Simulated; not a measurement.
Data:

```yaml
crystal:
  lattice:
    - [8.31987, 0.00000, 0.00000]
    - [4.15994, 7.20522, 0.00000]
    - [4.15994, -2.40174, 6.45029]
  atoms:
    - { symbol: Bi, position: [0.00000, 0.00000, 0.00000] }
    - { symbol: Ag, position: [0.00000, 0.50000, 0.50000] }
    - { symbol: Cs, position: [0.49670, 0.25165, 0.75495] }
    - { symbol: Cs, position: [0.50330, 0.74835, 0.24505] }
    - { symbol: Br, position: [0.99660, 0.75282, 0.25397] }
    - { symbol: Br, position: [0.50114, 0.74943, 0.74603] }
    - { symbol: Br, position: [0.00340, 0.24718, 0.74603] }
    - { symbol: Br, position: [0.49886, 0.25057, 0.25397] }
    - { symbol: Br, position: [0.99660, 0.25057, 0.25397] }
    - { symbol: Br, position: [0.00340, 0.74943, 0.74603] }
```

No spin polarisation.

All numbers come from DFT with PBE, PAW potentials and a 420 eV plane-wave cutoff, spin-orbit coupling left out. Settings: 5×5×5 k-points, 0.05 eV Fermi–Dirac smearing.

Problem. Estimate the electron mass.

Solution. 0.35 mₑ along k, 0.26 mₑ across (at L).

Problem. Estimate the mean in-plane stress (compression positive).

Solution. -0.6 GPa.

Spin-orbit coupling, missing from the scalar runs, can matter with Bi. The levels and masses belong to the bands next to the band gap. The cells carry an imposed strain or load. Effective masses come from finite differences of ±0.01 Å⁻¹. Along k means along the line from Γ to the band edge. Whether these cells are dynamically stable was not tested. The cell was made from Cs$_{2}$AgBiBr$_{6}$ (space group Fm-3m, No. 225) by this change: biaxial strain +2.50 %, plane normal [111], relaxed out of plane.
